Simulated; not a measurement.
Consider this model of molten Si₂₀Al₂P₂O₄₈. The frame is taken from the liquid, at a set temperature of 3400 K (mean kinetic temperature of the stretch 3759 K), run with the CHGNet potential and a short-range wall. O atoms were pushed apart under 1.9 Å during the dynamics, to hinder bonds among them. The volume is set by the preparation, not predicted. It is a model cell: composition and starting density were chosen by hand, and all elements were melted together. The stretch lasted under a few ps.

```
AlO24PSi10
1.0
   10.07816     0.00000     0.00000
    0.00000    10.07816     0.00000
    0.00000     0.00000    10.07816
Si Al P O
20 2 2 48
Cartesian
  3.78341   5.54611   8.25804
  5.56346   2.58729   8.03846
  3.36906   1.86409   0.61013
  5.78817   9.52946   8.07483
  4.28887   2.50421   4.79159
  8.10178   1.61040   8.09076
  8.78653   6.98323   8.77461
  7.03930   7.55548   6.37205
  0.90984   9.96673   2.61989
  1.38650   9.55331   9.87667
  7.42294   2.93374   0.32500
  6.12423   1.22807   2.44454
  3.19695   7.60010   2.91898
  9.12146   5.28030   1.07042
  2.06221   2.24583   3.27440
  3.65766   7.81361   9.83845
  8.24293   8.95690   3.46927
  0.36433   0.35898   6.97750
  4.11798   6.10052   5.19426
  0.08506   7.44847   5.55857
  1.34606   5.50709   3.07220
  2.38324   1.97747   7.02082
  1.83410   3.85015   9.35673
  7.25104   7.89593   1.57810
  2.73158   6.25858   2.19720
  0.78122   1.26091   3.24642
  7.68385   4.33430   1.09550
  8.15231   7.95303   5.35514
  7.48833   0.20535   8.28433
  6.33688   8.95288   6.61134
  6.96925   0.06613   3.19123
  1.09734   6.55130   4.64537
  2.27771   5.19502   8.63789
  2.74946   0.73989   9.62981
  6.64136   8.50180   0.46026
  0.56123   8.79794   6.34750
  3.44779   3.33218   9.61491
  8.48075   8.51510   1.94935
  4.32391   6.18596   9.58444
  9.30652   1.48436   6.64647
  1.82814   0.53423   6.12228
  4.13022   4.58589   4.47270
  1.08280   3.49952   0.39662
  2.20289   9.07643   2.83196
  4.39007   8.46622   8.48196
  5.78282   6.44734   5.64786
  6.01715   2.27988   9.74947
  3.03338   1.66678   4.51064
  5.10186   0.69728   8.50570
  3.53055   7.59634   4.53377
  2.45158   1.85881   1.78205
  7.59030   6.38102   1.27396
  6.96015   7.54290   3.12363
  0.66124   9.84781   1.15517
  1.99183   8.08727   9.63138
  9.65860   5.42665   2.68269
  7.33160   1.51462   1.53383
  4.54608   1.37625   1.93375
  5.73301   2.16636   3.74677
  4.08077   8.16569   1.55738
  7.30969   6.49753   7.95170
  6.81585   2.35151   7.16174
  9.66970   5.99580   9.67763
 10.03567   6.76473   7.13473
  1.90014   3.88005   3.17021
  3.48947   5.92302   6.65217
 10.07781   9.07223   3.70238
  1.54818   3.35748   7.99103
  4.29737   2.29897   6.47819
  5.12228   4.34840   8.16898
  0.33363   0.14404   8.62238
  8.75165   2.18197   9.60468
```

All values below come from PBE, scalar-relativistic without spin-orbit coupling (plane waves to 420 eV, PAW). Sampling: the zone centre alone; Fermi-Dirac width 0.1 eV; no spin polarisation.

Task: What static pressure (without the ions' kinetic part) does the frame have on this sampling and cutoff?

Result: -0.63 GPa

Task: Predict the force on each atom.

Result: 
```tsv
atom	Fx	Fy	Fz
Si1	3.64	-3.24	-3.75
Si2	-4.13	1.63	2.97
Si3	5.14	-0.91	-2.82
Si4	2.22	-3.19	-0.57
Si5	7.57	4.69	-0.89
Si6	1.37	0.71	-2.05
Si7	-0.70	-0.74	-5.06
Si8	-5.42	-5.90	0.68
Si9	1.35	-5.01	5.35
Si10	1.03	4.26	-3.55
Si11	-0.23	-5.58	2.47
Si12	-2.45	0.36	1.92
Si13	-0.68	4.77	-2.66
Si14	-4.24	2.56	3.20
Si15	-1.44	2.94	-1.11
Si16	3.07	-1.12	2.56
Si17	-2.04	0.13	1.71
Si18	1.06	-4.32	-1.98
Si19	4.01	-0.30	0.88
Si20	0.50	0.41	2.71
Al21	-0.41	-0.03	1.20
Al22	1.76	0.58	0.20
P23	7.78	2.36	-4.03
P24	-3.42	-8.58	1.79
O25	-2.44	-1.12	1.27
O26	-1.23	4.34	2.84
O27	2.21	-3.22	-1.77
O28	5.18	0.29	-2.87
O29	-1.17	-3.76	0.93
O30	-1.79	0.91	1.64
O31	2.18	-3.68	3.04
O32	-1.68	0.08	-0.22
O33	-2.30	1.64	2.76
O34	-1.82	-1.50	0.28
O35	-3.40	2.69	-4.34
O36	-1.60	1.88	-0.28
O37	-1.91	-3.00	2.78
O38	9.46	4.77	-1.40
O39	-0.90	4.21	1.96
O40	-0.88	-0.21	2.54
O41	-0.89	3.59	3.71
O42	0.04	-1.22	0.67
O43	-4.95	0.37	4.90
O44	2.46	-2.06	0.96
O45	1.53	0.53	0.95
O46	1.26	1.66	0.55
O47	1.10	3.85	-1.56
O48	-2.66	0.15	-2.59
O49	-3.42	6.29	-1.08
O50	1.36	-2.49	-0.92
O51	-4.03	0.73	2.58
O52	1.80	1.39	-1.96
O53	-1.37	1.94	1.23
O54	-2.45	-0.06	-5.81
O55	1.02	-0.21	0.25
O56	1.02	-0.32	-4.00
O57	2.36	4.65	-3.47
O58	1.20	-0.67	-3.69
O59	-2.75	1.89	4.52
O60	0.03	-0.42	-2.83
O61	1.96	3.00	-1.11
O62	4.33	0.30	-0.30
O63	0.26	-2.05	2.47
O64	-2.30	-0.98	1.11
O65	-0.35	-2.73	1.42
O66	-0.78	0.37	2.65
O67	-5.42	-0.50	0.76
O68	-1.46	-6.54	-5.60
O69	-1.25	0.27	0.70
O70	-0.62	-1.89	-1.09
O71	1.73	-1.28	1.12
O72	-2.01	1.67	-2.85
```
(forces in eV/Å)
